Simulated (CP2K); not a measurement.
# Short convergence ladders for a (110) slab of InAs (cut from a parent of space group no. 216; 8 atoms in the cell)

```
CELL_PARAMETERS angstrom
      6.04182     0.00000     0.00000
      0.00000     4.27221     0.00000
      0.00000     0.00000    20.40828
ATOMIC_POSITIONS crystal
  As 0.25000 0.25000 0.34300
  As 0.75000 0.75000 0.44767
  As 0.25000 0.25000 0.55233
  As 0.75000 0.75000 0.65700
  In 0.00000 0.25000 0.44767
  In 0.50000 0.75000 0.34300
  In 0.00000 0.25000 0.65700
  In 0.50000 0.75000 0.55233
```

Base method: LDA (Pade form), GPW, DZVP-MOLOPT-SR-GTH basis, GTH-PADE potentials (GTH_POTENTIALS) run with CP2K 2026.2.

Base settings: CUTOFF = 500 Ry; REL_CUTOFF = 50 Ry; SMEAR/METHOD = FERMI_DIRAC; ELECTRONIC_TEMPERATURE = 580.23 K; KPOINTS/SCHEME = MONKHORST-PACK 2 3 1; GAMMA_CENTERED = T; XC_FUNCTIONAL = PADE; As/BASIS_SET = DZVP-MOLOPT-SR-GTH; As/POTENTIAL = GTH-PADE-q5; In/BASIS_SET = DZVP-MOLOPT-SR-GTH.

Core times come from one kind of shared machine, to one figure; runs under 30 s give none.

**The vacuum**

The mesh stays at the base's, so the ladder's end is converged at best in this setting alone.

Only quantities that move along the ladder and can be compared are tabulated; forces are left out, as grid noise moves with the cell; the gap is left out on so coarse a mesh.

```csv
vacuum between outermost atoms (Å),free energy less the last step's (meV/atom),core time / last (rough)
3.0,-125.56,0.5
4.0,-15.57,0.5
5.0,0.90,0.6
7.0,0.37,0.4
10.0,-0.01,0.4
14.0,0.00,1.0
20.0,0.00,1
30.0,0.00,1
```

Smallest vacuum between outermost atoms (Å) that holds the free energy within 2 meV/atom of the last step, with all finer ones: 5.0; the step before is off by 16 meV/atom.

**The k-point mesh**

Only quantities that move along the ladder and can be compared are tabulated.

| KPOINTS/SCHEME | free energy less the last step's (meV/atom) | largest difference of a force vector from the last step's (eV/Å) |
|---|---|---|
| MONKHORST-PACK 1 2 1 | 126.95 | 0.522 |
| MONKHORST-PACK 2 3 1 | 36.99 | 0.057 |
| MONKHORST-PACK 3 4 1 | 11.92 | 0.032 |
| MONKHORST-PACK 4 6 1 | 1.27 | 0.011 |
| MONKHORST-PACK 6 8 1 | 0.23 | 0.003 |
| MONKHORST-PACK 8 11 1 | 0.02 | 0.001 |
| MONKHORST-PACK 10 15 1 | 0.00 | 0.000 |

Coarsest KPOINTS/SCHEME that holds the forces within 0.02 eV/Å of the last step, with all finer ones: MONKHORST-PACK 4 6 1; the step before is off by 0.032 eV/Å.

Coarsest KPOINTS/SCHEME that holds the free energy within 5 meV/atom of the last step, with all finer ones: MONKHORST-PACK 4 6 1; the step before is off by 12 meV/atom.

On the base run: the starting cell has typed, rounded lattice constants, without a prior relaxation at this level. The slab is cut from that crystal, and its faces are unrelaxed. Its lattice was rescaled by up to half a per cent. Spin polarisation is off, though cut faces can carry moments; a gap of a slab can lie between surface states. Values carry the incompleteness of an atom-centred basis. In the base run, forces exceed 1 eV/Å.
